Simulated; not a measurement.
## CdTe: pressure series

Take CdTe in the rock salt structure (space group Fm-3m, No. 225; a = 5.9991 Å) as the base.

Cell and atoms are relaxed at each pressure.

The values are results of PBEsol (PAW; 420 eV plane waves; scalar-relativistic without spin-orbit coupling), not measurements.

Notes on the quantities. enthalpy: H = E + PV relative to the base's energy.

| variant | shortest interatomic distance | enthalpy |
|---|---|---|
| base | 3.000 Å | – |
| pressure −2 GPa | 3.039 Å | -0.34 eV/atom |
| pressure −1 GPa | 3.019 Å | -0.17 eV/atom |
| pressure 0.3 GPa | 2.994 Å | +0.05 eV/atom |
| pressure 0.7 GPa | 2.987 Å | +0.12 eV/atom |
| pressure 1.5 GPa | 2.975 Å | +0.25 eV/atom |
| pressure 3 GPa | … | +0.49 eV/atom |
| pressure 5 GPa | 2.926 Å | +0.81 eV/atom |
| pressure 7.5 GPa | 2.897 Å | +1.19 eV/atom |
| pressure 10 GPa | 2.872 Å | +1.57 eV/atom |

Q: Complete the table.

A: 
- pressure 3 GPa, shortest interatomic distance: 2.952 Å

Load acts through the strain it causes; cell and atoms are relaxed under it. No phonon test of stability was made. No other phases were tried under pressure. The final runs are not spin-polarised. This is not the structure that CdTe has at room temperature and ambient pressure.
